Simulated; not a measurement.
A computed series for TiC: response to strain

Start from TiC in the rock salt structure (space group Fm-3m, No. 225; a = 4.293 Å; relaxed with 0.1 eV smearing). Axes: x, y, z lie along the cube axes.

Strains are applied to the cell and any free atomic positions relax; under biaxial strain the out-of-plane vector relaxes too.

All numbers come from PBEsol (PAW; 420 eV plane waves; no SOC).

Candidates:
(a) biaxial strain +0.42 %, plane normal [111], relaxed out of plane
(b) biaxial strain −1.67 %, plane normal [111], relaxed out of plane
(c) biaxial strain +2.08 %, plane normal [111], relaxed out of plane
(d) biaxial strain +0.83 %, plane normal [111], relaxed out of plane
(e) biaxial strain −2.08 %, plane normal [111], relaxed out of plane

Q: Order them by out-of-plane strain, highest first.

A: (e) biaxial strain −2.08 %, plane normal [111], relaxed out of plane (+1.27 %), (b) biaxial strain −1.67 %, plane normal [111], relaxed out of plane (+1.02 %), (a) biaxial strain +0.42 %, plane normal [111], relaxed out of plane (-0.26 %), (d) biaxial strain +0.83 %, plane normal [111], relaxed out of plane (-0.51 %), (c) biaxial strain +2.08 %, plane normal [111], relaxed out of plane (-1.27 %)

Stability against distortions was not tested. The final runs are not spin-polarised.
